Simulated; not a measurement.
Step 2 of the relaxation of W on the Zr site in polar orthorhombic ZrO2, charge 0: positions (Å) and forces (eV/Å). These are PBE, PAW (plane waves to 420 eV) values and carry that method's errors. 2×2×2 shifted k-points, spin-polarised from a moment of 2 μB. The relaxation began from the geometry relaxed at the charge before, with small random moves.

```
96
Lattice="10.6476 0.0000 0.0000 0.0000 10.1959 0.0000 0.0000 0.0000 10.2564" Properties=species:S:1:pos:R:3:forces:R:3 pbc="T T T"
W      0.2373     1.3222     1.3882    0.3200    1.1688   -0.0035
Zr     2.5060     1.3603     3.8808    0.3543   -0.1991    0.2251
Zr     2.8288     3.7450     1.3285    0.0652    0.2018   -0.0372
Zr     5.1670     3.7340     3.8914    0.1090    0.0189    0.1245
O      0.7325     0.3126     3.0539   -0.1737    0.1870    0.0710
O      1.1614     2.7168     0.1156    0.2164   -0.1444   -0.0315
O      1.4632     2.7369     2.6259   -0.2254   -0.1827    0.1869
O      1.9006     0.3743     0.6422    0.6283   -0.3913   -0.4864
O      3.3914     4.7671     3.1460   -0.0019   -0.0915   -0.0181
O      3.8734     2.3906     0.0545   -0.1540   -0.0983   -0.0109
O      4.1388     2.3539     2.6355   -0.2040    0.1399   -0.1460
O      4.6007     4.7673     0.5878    0.0137   -0.0071   -0.0353
Zr     0.1742     1.3530     6.4502   -0.0664   -0.2130    0.0907
Zr     2.4751     1.3585     9.0273    0.0693   -0.1690    0.2258
Zr     2.8291     3.7394     6.4505    0.1428    0.0709    0.0528
Zr     5.1635     3.7328     9.0200    0.0264    0.1286    0.0232
O      0.7587     0.3184     8.2406   -0.2271    0.0184    0.0521
O      1.2166     2.7325     5.2018   -0.0805   -0.1061   -0.2145
O      1.4738     2.7350     7.7544   -0.1866   -0.0330    0.2094
O      1.9312     0.2982     5.6640   -0.1199    0.2529   -0.0881
O      3.3985     4.7834     8.2606    0.0017   -0.0605    0.0183
O      3.8714     2.3582     5.1830   -0.1030    0.0748   -0.0055
O      4.1115     2.3711     7.7509    0.0452    0.0397    0.0078
O      4.6076     4.7594     5.7111   -0.0121   -0.0223   -0.0441
Zr     0.1691     6.4590     1.3438   -0.0799   -0.1959   -0.2337
Zr     2.4977     6.4475     3.9023    0.0088    0.0362    0.0571
Zr     2.8161     8.8509     1.3465    0.0761    0.0270   -0.0326
Zr     5.1708     8.8294     3.9062   -0.0200    0.0603   -0.0487
O      0.7266     5.3997     3.1407    0.0629    0.1212   -0.0627
O      1.1939     7.8359     0.0601    0.1967   -0.0516    0.2215
O      1.4579     7.8116     2.6443   -0.0429    0.0570   -0.1864
O      1.9384     5.4216     0.5669    0.0590   -0.0203    0.0843
O      3.3779     9.8633     3.1614   -0.0161   -0.0013   -0.0420
O      3.8732     7.4711     0.0585   -0.1279    0.0459    0.0298
O      4.1182     7.4838     2.6164    0.0472   -0.0884    0.0615
O      4.5840     9.8740     0.5945   -0.1268    0.0452   -0.0763
Zr     0.1594     6.4198     6.4621   -0.0713    0.2389    0.0870
Zr     2.5149     6.4577     9.0225   -0.1842    0.0084   -0.0234
Zr     2.8239     8.8394     6.4612   -0.0846   -0.0022   -0.0002
Zr     5.1579     8.8477     9.0353    0.1361   -0.0193    0.0506
O      0.7315     5.4362     8.2853    0.0209   -0.1222   -0.0615
O      1.1850     7.8117     5.1937    0.0835   -0.0574   -0.0209
O      1.4418     7.8349     7.7639    0.2628   -0.0479   -0.0692
O      1.9482     5.4308     5.7138    0.0023   -0.0405    0.0243
O      3.3749     9.8833     8.2780    0.0944   -0.0897    0.0279
O      3.8626     7.4725     5.1857   -0.0281   -0.0912    0.0102
O      4.1271     7.4867     7.7477   -0.0463   -0.0194    0.0155
O      4.5986     9.8628     5.7109    0.0236    0.0415    0.0791
Zr     5.4941     1.3654     1.3275   -0.0173   -0.1605    0.0151
Zr     7.8251     1.3281     3.9071   -0.2335    0.1778   -0.0928
Zr     8.1626     3.7170     1.3271    0.0127    0.2479   -0.1611
Zr    10.4966     3.7037     3.8581   -0.2087    0.1741    0.1984
O      6.0402     0.3042     3.1295    0.0796    0.1755   -0.0206
O      6.5398     2.7455     0.0659   -0.0311   -0.1499   -0.0302
O      6.7991     2.7160     2.6211   -0.0890   -0.0950    0.0833
O      7.2349     0.3145     0.5655    0.2541    0.1239    0.0658
O      8.7156     4.7220     3.1718   -0.0004   -0.0514   -0.1732
O      9.1859     2.4011     0.0226    0.0914   -0.1931    0.1117
O      9.4652     2.3237     2.5656   -0.1450   -0.1369    0.2264
O      9.9120     4.8025     0.5481    0.0337    0.0896    0.2341
Zr     5.4840     1.3540     6.4731    0.0263   -0.1532   -0.0999
Zr     7.8553     1.3499     9.0383   -0.2663    0.0256   -0.2435
Zr     8.1551     3.7289     6.4563    0.0223    0.0827    0.0040
Zr    10.4926     3.7374     9.0249   -0.2183    0.1260    0.0735
O      6.0436     0.3191     8.2716    0.0993    0.1302    0.0227
O      6.5271     2.7168     5.1897   -0.0100   -0.0063   -0.0210
O      6.7858     2.7287     7.7583    0.0181   -0.1168    0.0352
O      7.2517     0.3190     5.7051    0.0283   -0.0297    0.1303
O      8.7233     4.7723     8.2770   -0.0657   -0.0732   -0.1455
O      9.1775     2.3535     5.1678    0.2756    0.0724   -0.0564
O      9.4471     2.3657     7.7235    0.1297    0.0241    0.0867
O      9.9281     4.7559     5.6952    0.0187   -0.1121    0.0092
Zr     5.4873     6.4506     1.3341    0.1580    0.1489   -0.0518
Zr     7.8306     6.4177     3.8994   -0.0113    0.2301    0.0175
Zr     8.1506     8.8630     1.3591   -0.0563   -0.0861   -0.1520
Zr    10.4662     8.8277     3.8999    0.1046   -0.1978    0.2486
O      6.0502     5.4239     3.1486   -0.0046   -0.0278    0.0574
O      6.5351     7.8377     0.0784   -0.1709   -0.0783   -0.1719
O      6.8051     7.8142     2.6172   -0.1864   -0.1527    0.2075
O      7.2726     5.4371     0.5941   -0.0051   -0.0697    0.0410
O      8.6566     9.7986     3.2240    0.3383    0.0989   -0.1708
O      9.1963     7.5435     0.0592    0.0189    0.0451    0.1734
O      9.4377     7.4324     2.6377    0.1436    0.1090   -0.0443
O      9.9758     9.9847     0.6683   -0.8565   -0.9740   -0.4337
Zr     5.4887     6.4419     6.4694    0.0679    0.0798    0.0168
Zr     7.8227     6.4485     9.0418    0.1654    0.0676    0.0477
Zr     8.1482     8.8347     6.4637    0.0389   -0.0863   -0.0013
Zr    10.4981     8.8298     9.0153    0.0698    0.1948    0.0512
O      6.0457     5.4329     8.2838    0.0455   -0.0297    0.0452
O      6.5327     7.8108     5.2001   -0.0672   -0.0375   -0.1066
O      6.7971     7.8165     7.7589   -0.0681   -0.0220    0.0423
O      7.2696     5.4176     5.7197   -0.0469    0.0086   -0.0088
O      8.7258     9.8564     8.2805   -0.0347    0.2255    0.1239
O      9.1941     7.4685     5.1919   -0.1043   -0.0987    0.0010
O      9.4583     7.4680     7.7694   -0.0762   -0.0980   -0.1870
O      9.9273     9.8555     5.7174    0.0487    0.1610   -0.0532
```

The cell's energy here lies 0.26 eV above the relaxed end, reached after 6 steps.
